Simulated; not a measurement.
```
CELL_PARAMETERS angstrom
      3.64892     0.00000     0.00000
     -1.82446     3.16006     0.00000
      0.00000     0.00000    28.64000
ATOMIC_POSITIONS crystal
  S  0.66667 0.33333 0.31571
  Zr 0.00000 0.00000 0.36664
  S  0.33333 0.66667 0.41744
  S  0.00000 0.00000 0.52356
  Ga 0.33333 0.66667 0.56061
  Ga 0.33333 0.66667 0.64622
  S  0.00000 0.00000 0.68343
```

Methods: PBE+D3(BJ) (plane waves to 420 eV, PAW); PBE+D3(BJ) with spin-orbit coupling (plane waves to 420 eV, PAW); HSE06 (plane waves to 420 eV, PAW). Geometries and values that name no level are of the first. Values not marked SOC have no spin–orbit coupling; PBE gaps are too small against experiment. Its k-point mesh 9×9×1, Fermi–Dirac width 0.01 eV. HSE06 ran on meshes of its own (9×9×1); its edges and gaps are taken over the mesh and over extra points off it, mostly where PBE has its edges. A dipole correction is on.

Problem. Name the layers and their stacking, and give its binding, gap and band alignment.

Solution. GaS (1×1) on ZrS2 (1×1), started at antiparallel, shifted by (2/3,1/3) (ZrS2 octahedral (1T); facing atoms over hollows or bridges; layers strained to one cell).
| Property | Value |
|---|---|
| step of the vacuum level across the stack (top less bottom) | -0.04 eV |
| in-plane strain of GaS against the same sheet relaxed alone | +1.6 % |
| interaction energy of the frozen layers | -19.4 meV/Å² |
| interaction energy without the D3 term at this geometry | +3.8 meV/Å² |
| PBE gap over the mesh and listed points off it | 0.77 eV, indirect (lowest direct gap 1.40 eV) |
| valence and conduction edges under the vacuum level of the lower face | 6.09 and 5.32 eV |
| HSE06 gap at the same geometry | 1.49 eV |
| PBE+SOC gap at the same geometry | 0.77 eV |
| valence and conduction offsets, upper less lower, from the shift of the potential inside the sheets | +0.17 and +1.30 eV |
| pair of offsets from the separate layers' vacuum levels | +0.22 and +1.34 eV |
| alignment | type II (staggered) |
